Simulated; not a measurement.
**BAs with two functionals, x(P) = 0.667, 6 atoms, I-4m2**

Take BAs in the zinc blende structure (space group F-43m, No. 216; a = 4.8093 Å) as the base.

(Cell as relaxed with PBE.)

Levels (PAW): PBE (420 eV, spin-orbit coupling left out); r2SCAN (500 eV, spin-orbit coupling left out).

Each level relaxes its own structure.

```
base                      PBE    r2SCAN
-------------------  --------  --------
volume per atom      13.90 Å³  13.69 Å³
lattice parameter a   4.809 Å   4.784 Å
band gap              1.21 eV   1.38 eV
```

Perturbation: a fraction x = 0.667 of the As sites is given to P, ordered in a cell of 6 atoms (starting symmetry I-4m2) and fully relaxed.

| quantity | PBE | r2SCAN |
|---|---|---|
| shortest interatomic distance | 1.979 Å | 1.974 Å |
| band gap | 1.09 eV | 1.25 eV |
| mixing energy | +15 meV/atom | +14 meV/atom |
| valence-band top at Γ (three highest levels, from the VBM) | 0.00, 0.00, -0.08 eV | 0.00, 0.00, -0.08 eV |
| shift of the gap caused by the change | -0.12 eV | -0.13 eV |

PBE's shortest interatomic distance lies 0.005 Å above r2SCAN's (0.3 %); PBE's band gap lies 0.16 eV below r2SCAN's; the two agree on the valence-band top at Γ. Neither level is exact; r2SCAN is the comparison here, not a measurement.

Each cell is one ordered arrangement of few atoms, which overstates ordering effects compared with a random alloy. Whether these cells are dynamically stable was not tested.
